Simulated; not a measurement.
A self-consistent single point of LaF3 (P6_3/mmc, 8 atoms in the cell) with the unnamed code.

Level of theory: PBEsol, harder PAW files (source: dft) made with PBE (plane waves; the unnamed code).

```
LaF3
1.0
    4.09283     0.00000     0.00000
   -2.04642     3.54450     0.00000
    0.00000     0.00000     7.25619
La F
2 6
Direct
  0.33333   0.66667   0.25000
  0.66667   0.33333   0.75000
  0.00000   0.00000   0.25000
  0.00000   0.00000   0.75000
  0.33333   0.66667   0.57000
  0.66667   0.33333   0.07000
  0.33333   0.66667   0.93000
  0.66667   0.33333   0.43000
```

Reference input (self-consistent single point, DFT, PBEsol, plane waves, default PAW files made with PBE): basis.ecutwfc = 420 eV; kpoints.mp_grid.grid = 8 8 4; hamiltonian.xc = pbesol; hamiltonian.pseudopotentials = {kind: paw} (the program's default PAW files); scf.occupations.method = cold; scf.occupations.width = 0.1 eV. This run's input differs from it in these lines:

Unnamed-code input:
```diff
@@ -15,4 +15,2 @@
     - { symbol: F, position: [0.666667, 0.333333, 0.430000] }
-basis:
-  ecutwfc: 420.0 eV
 kpoints:
@@ -21,3 +19,3 @@
   xc: pbesol
-  pseudopotentials: { kind: paw }
+  pseudopotentials: { kind: paw, source: dft }
 scf:
```

Output, abridged:

```
SCF iter   1: F=—  HF=-17201.574211 eV  |F-HF|=—  |Δ(HF+E_count)|=         —  Δρ=1.74e-1  dr2=3.45e1  ethr=3.10e-3  ⟨swp⟩=5.3  Hψ=4657  notcnv=0
all-band conjugate gradients solve this SCF's bands
preconditioner: auto → Resta (q_TF=auto, 2.511 Å⁻¹)
SCF iter   2: F=—  HF=-17196.670463 eV  |F-HF|=—  |Δ(HF+E_count)|=    4.90e0  S|Δr|=    0.00e0  Δρ=7.47e-2  dr2=3.35e0  ethr=3.10e-3  ⟨swp⟩=7.4  Hψ=4337  notcnv=0  defer=3
   [... lines left out ...]
SCF iter   9: F=—  HF=-17195.352743 eV  |F-HF|=—  |Δ(HF+E_count)|=   1.17e-4  S|Δr|=    0.00e0  Δρ=2.00e-4  dr2=6.24e-5  ethr=5.11e-7  ⟨swp⟩=2.2  Hψ=2005  notcnv=0
SCF iter  10: F=—  HF=-17195.352562 eV  |F-HF|=—  |Δ(HF+E_count)|=   1.81e-4  S|Δr|=    0.00e0  Δρ=1.29e-5  dr2=2.28e-7  ethr=9.75e-8  ⟨swp⟩=2.0  Hψ=2156  notcnv=0
SCF iter  11: F=-17195.352562 eV  HF=-17195.352562 eV  |F-HF|=7.08e-9  |Δ(HF+E_count)|=   2.59e-9  S|Δr|=    0.00e0  Δρ=4.41e-6  dr2=1.70e-8  ethr=1.56e-10  ⟨swp⟩=14.0  Hψ=7432  notcnv=0
SCF 1 converged in 11 iterations: F = -17195.352562 eV  dr2 = 1.70e-8
Stability not checked (fill_not_monotonic)
Free energy (F): -17195.352562 eV
Internal energy: -17195.352562 eV  (E = F + TS)
E sigma→0 (E₀):  -17195.352562 eV
Fermi energy:    9.858432 eV
--- Forces (eV/Å), atoms counted from 1 ---
  atom   1  La    -0.00000000     0.00000000     0.00000000
  atom   2  La    -0.00000000    -0.00000000    -0.00000000
  atom   3  F     -0.00000000    -0.00000000    -0.00000000
  atom   4  F      0.00000000     0.00000000     0.00000000
  atom   5  F     -0.00000000    -0.00000000     0.82722457
   [... lines left out ...]
  atom   8  F     -0.00000000     0.00000000    -0.82722457
--- Stress (GPa, compression-positive) ---
        4.313697      -0.000000      -0.000000
        0.000000       4.313697       0.000000
       -0.000000       0.000000       4.134521
  P = ⅓ Tr σ = 4.2540 GPa (42.540 kbar)
  The stress holds the Pulay correction. Without it, at fixed plane waves, as pw.x and ABINIT print it: P = 4.2379 GPa
```

The run converged in 11 iterations. Against the reference run the pressure hardly changes (4.23 to 4.25 GPa), the largest force hardly changes (0.826 to 0.827 eV/Å) and the gap on the mesh goes from 6.285 to 6.312 eV. The full log also holds: “WARN basis.ecutwfc = 1050 eV, the default”.

The starting cell comes from a database of published, mostly measured structures (it also holds non-ambient and calculated ones), without a prior relaxation at this level. This small P6_3/mmc cell is an early, idealised model of LaF3; the accepted tysonite structure is P-3c1, with a larger cell and displaced fluorines. Its lattice was rescaled by a random factor within 2.5 % of one. With a pressure of about 4 GPa the cell is away from its equilibrium volume at this level. The unnamed code's pressure includes its estimate of the finite-basis (Pulay) stress.

Cost on one core of a shared machine: roughly 40 s.
